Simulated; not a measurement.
The parent structure is BeSe in the zinc blende structure (space group F-43m, No. 216; a = 5.178 Å). Axes: x, y, z lie along the cube axes.

Computed with PBE, PAW, 420 eV (spin-orbit coupling left out).

Modification: biaxial strain −2.00 %, plane normal [001], relaxed out of plane (Cartesian); in-plane vectors clamped, the third vector and the atoms free.

Problem. What happens to the out-of-plane strain?

Solution. The out-of-plane strain amounts to +1.52 %.

Problem. Predict the new energy relative to the base.

Solution. The energy grows by 6.3 meV/atom.

Whether these cells are dynamically stable was not tested.
